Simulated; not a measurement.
Seebeck coefficient (μV/K, mean over directions) of n-type CdS (P6_3mc) against carrier density, PBEsol, rigid bands run with an electronic-structure code. Computed gap 1.09 eV; densities at which minority carriers matter at this gap, or further valleys turn the trend, are left out. Conductivity mass 0.133 mₑ (harmonic mean over directions), N_c = 1.1e18 cm⁻³ at 300 K.

```
electron density  300 K  500 K
----------------  -----  -----
1e16 cm⁻³          -620    ___
1e17 cm⁻³          -422   -492
1e18 cm⁻³          -231   -297
3e18 cm⁻³          -150   -210
1e19 cm⁻³           -81    ___
3e19 cm⁻³           -44    -73
1e20 cm⁻³           ___    -39
3e20 cm⁻³           -14    -24
1e21 cm⁻³            -8    -14
```

Question: Fill in the missing entries.

Answer: 
- 1e16 cm⁻³, 500 K: -690
- 1e19 cm⁻³, 500 K: -127
- 1e20 cm⁻³, 300 K: -24

Rigid bands with a gap fixed in temperature, one relaxation time for all states, no polarons or phonon drag, and whether or not such doping can be reached. Spin-orbit coupling is left out.
